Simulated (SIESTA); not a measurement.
Checking a run of SIESTA on PO₄ (P2_1/c, 20 atoms in the cell). The aim is a self-consistent single point with DFT, GGA PBEsol, numerical atomic orbitals TZP, PseudoDojo PBEsol standard norm-conserving potentials (rewritten from UPF to PSML).

This input was run:

```
# files in the folder: P.psml O.psml (PseudoDojo PBEsol standard)
SystemName  P4O17
SystemLabel po4

NumberOfAtoms                21
NumberOfSpecies              2
%block ChemicalSpeciesLabel
  1 15 P
  2 8 O
%endblock ChemicalSpeciesLabel
LatticeConstant              1.0 Bohr
%block LatticeVectors
    11.891668557    0.000000000    0.000000000
     0.000000000    9.780372044    0.000000000
    -2.009614129    0.000000000   23.092080967
%endblock LatticeVectors
AtomicCoordinatesFormat      ScaledCartesian
%block AtomicCoordinatesAndAtomicSpecies
     2.183899495    2.970103382    3.114198039  1
     7.698154932    6.810268662   19.977882928  1
     8.702961997    7.860289405    8.431842444  1
     1.179092431    1.920082640   14.660238523  1
     3.221537126    1.419034180    0.823001766  2
     6.660517302    8.361337864   22.269079201  2
     7.665324366    6.309220202   10.723038718  2
     2.216730061    3.471151842   12.369042249  2
    11.128973886    3.074068737    2.847253583  2
    -1.246919459    6.706303307   20.244827384  2
    -0.242112394    7.964254759    8.698786900  2
    10.124166822    1.816117285   14.393294067  2
     2.845153943    1.698068194    5.695892691  2
     7.036900484    8.082303850   17.396188276  2
     8.041707549    6.588254216    5.850147792  2
     1.840346879    3.192117828   17.241933175  2
     3.351340947    5.679755457    3.067321115  2
     6.530713481    4.100616587   20.024759852  2
     7.535520545    0.789569435    8.478719369  2
     2.346533882    8.990802609   14.613361598  2
     6.690046316    3.769815063   19.935162578  2
%endblock AtomicCoordinatesAndAtomicSpecies

XC.functional                GGA
XC.authors                   PBEsol
PAO.BasisSize                TZP
PAO.EnergyShift              0.01 Ry
MeshCutoff                   300 Ry
%block kgrid.MonkhorstPack
    6   0   0  0.0
    0   7   0  0.0
    0   0   3  0.0
%endblock kgrid.MonkhorstPack
OccupationFunction           FD
ElectronicTemperature        0.1 eV

MaxSCFIterations             150
SCF.Mixer.Method             Pulay
SCF.Mixer.Weight             0.2
SCF.Mixer.History            8
SCF.DM.Tolerance             1.0E-05
Diag.ParallelOverK           true
WriteForces                  true
```

The program printed (abridged):

```
reinit: Reading from file input.fdf

reinit: System Name: P4O17
reinit: System Label: po4

coor:   Atomic-coordinates input format  =     Cartesian coordinates
coor:                                          (in units of alat)

siesta: Atomic coordinates (Bohr) and species
   [... lines left out ...]
outcell: Cell angles (23,13,12) (deg):     90.0000     94.9737     90.0000
outcell: Cell volume (Ang**3)        :    397.9831
siesta: WARNING: Atoms    18    21 too close: rij =    0.200001 Ang
siesta: WARNING: Atoms    39    42 too close: rij =    0.200001 Ang
siesta: WARNING: Atoms    60    63 too close: rij =    0.200001 Ang
siesta: WARNING: Atoms    81    84 too close: rij =    0.200001 Ang
siesta: WARNING: Atoms   102   105 too close: rij =    0.200001 Ang
siesta: WARNING: Atoms   123   126 too close: rij =    0.200001 Ang
   [... 16 lines left out ...]
siesta: WARNING: Atoms   480   483 too close: rij =    0.200001 Ang
siesta: WARNING: Atoms   501   504 too close: rij =    0.200001 Ang
siesta: WARNING: Atoms   522   525 too close: rij =    0.200001 Ang
siesta: WARNING: Atoms   543   546 too close: rij =    0.200001 Ang
siesta: WARNING: Atoms   564   567 too close: rij =    0.200001 Ang
new_DM -- step:     1
Initializing Density Matrix...

Attempting to read DM from file... Failed...
DM filled with atomic data:

InitMesh: MESH = 72 x 54 x 128 = 497664
InitMesh: Mesh cutoff (required, used) =   300.000   300.868 Ry

stepf: Fermi-Dirac step function
        iscf     Eharris(eV)        E_KS(eV)     FreeEng(eV)     dDmax    Ef(eV) dHmax(eV)
   scf:    1    -6413.855894    -6718.334474    -6719.381204  5.320136 -7.793087 59.478571
   scf:    2    -6568.564633    -6722.030449    -6722.403673  0.985815 -5.853444 32.823937
   scf:    3    -6402.033353    -6700.188478    -6700.434126  0.858288 -5.918558 36.376473
   scf:    4    -6255.392937    -6628.140560    -6628.481210  0.835344 -6.356006 50.959386
   scf:    5    -6747.922668    -6788.015354    -6788.950450  0.713458 -6.374828 12.330645
   [... 32 lines left out ...]
   scf:   38    -6797.996073    -6797.996071    -6799.085427  0.000038 -6.657089  0.000265
   scf:   39    -6797.996070    -6797.996071    -6799.085427  0.000024 -6.657101  0.000181
   scf:   40    -6797.996073    -6797.996072    -6799.085427  0.000016 -6.657108  0.000200
   scf:   41    -6797.996072    -6797.996072    -6799.085428  0.000006 -6.657108  0.000139
SCF Convergence by DM+H criterion
max |DM_out - DM_in|         :     0.0000064726
max |H_out - H_in|      (eV) :     0.0001393684
SCF cycle converged after 41 iterations

Using DM_out to compute the final energy and forces

siesta: E_KS(eV) =            -6797.9961

siesta: E_KS - E_eggbox =     -6797.9961

siesta: Atomic forces (eV/Ang):
     1   -0.122286   -0.102886   -0.236987
     2   12.825619   37.950185    0.721146
     3    0.035995   -0.031320    0.121044
   [... 18 lines left out ...]
   Tot    0.013805    0.050748   -0.029420
   Max10308.663738
   Res 2093.699203    sqrt( Sum f_i^2 / 3N )
   Max10308.663738    constrained

Stress tensor Voigt[x,y,z,yz,xz,xy] (kbar):    -1615.61    -7366.32     -450.56    -1971.64      956.17     3426.68
   [... lines left out ...]
siesta: FreeEng =     -6799.085428
   [... lines left out ...]
siesta:     2.138765   -4.597697   -1.230600
siesta:     0.596796   -1.230600   -0.281216

siesta: Cell volume =        397.983111 Ang**3

siesta: Pressure (static):
siesta:                Solid            Molecule  Units
siesta:           0.02137359         -0.00071934  Ry/Bohr**3
siesta:           1.96243238         -0.06604714  eV/Ang**3
siesta:        3144.16329927       -105.81917661  kBar
```

Problem. Can these results be used? Check the input.

Solution. The run is not sound. The fault is one atom entered twice. Two nuclei at or near one point give a huge ion-ion repulsion and overlapping cores, and the electron count is too high as well. To fix it, remove the duplicate atom. The run converged in 41 iterations without an error; against the sound input the pressure goes from -5.58 to 314.4 GPa and the largest force goes from 0.686 to 11760 eV/Å. The full log also holds: “siesta: WARNING: Atoms    18    21 too close: rij =    0.200001 Ang” and “siesta: WARNING: Atoms    39    42 too close: rij =    0.200001 Ang”.

An input that runs soundly differs in these lines (not the only fix; some lines may just follow from the change or write a value another way):
```diff
-SystemName  P4O17
+SystemName  PO4
-NumberOfAtoms                21
+NumberOfAtoms                20
-     6.690046316    3.769815063   19.935162578  2
```

With that input, the run converged in 33 iterations: free energy E − TS -7895.7945 eV; Fermi level (on the code's own zero) -7.95 eV; pressure -5.58 GPa; largest force (vector length) 0.686 eV/Å (DFT, GGA PBEsol, numerical atomic orbitals TZP, PseudoDojo PBEsol standard norm-conserving potentials (rewritten from UPF to PSML)).

On the sound input: the starting cell comes from a database of computed structures (which also holds hypothetical and non-ambient phases and stackings), without a prior relaxation at this level. Its lattice was rescaled by a random factor within 2.5 % of one. Both runs are without spin polarisation. Neutral PO₄ units can carry unpaired electrons, so a magnetic state may lie lower, and the energy, forces and missing gap hold for the non-magnetic state only. Values carry the incompleteness of an atom-centred basis. With a pressure of about -6 GPa the cell is away from its equilibrium volume at this level. The run gives no clean gap (levels at the Fermi energy touch, overlap or are partly filled at this smearing), which alone does not show that the compound is a metal.
